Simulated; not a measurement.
Band offsets of CdO less CaO at a (110) junction, both in the rock salt type on the lattice of CdO, plain interfaces, from a 7/7 superlattice relaxed at PBE. Every level ran on that geometry; hybrids on coarser meshes.

Values marked by level come from PBE (plane waves to 420 eV, PAW); HSE06 (plane waves to 420 eV, PAW); HSE06 with spin-orbit coupling (plane waves to 420 eV, PAW). Geometries and values that name no level are of the first. Values not marked SOC have no spin–orbit coupling; PBE gaps are too small against experiment. Its k-point mesh 9×7×2, Fermi–Dirac width 0.01 eV. HSE06 ran on meshes of its own (6×4×6, 5×4×1, 5×4×5); its edges and gaps are taken over the mesh and over extra points off it, mostly where PBE has its edges.

| level | valence offset (eV) | conduction offset (eV) | alignment |
|---|---|---|---|
| HSE06 | +0.36 | -4.10 | type I |
| HSE06+SOC | +0.36 | -4.10 | type I |

Problem. Why is there no PBE row?

Solution. PBE closes the gap of CdO: the top of its valence band lies 0.49 eV above the bottom of its conduction band. With CdO a semimetal, PBE's line-up can't be trusted as that of two semiconductors.
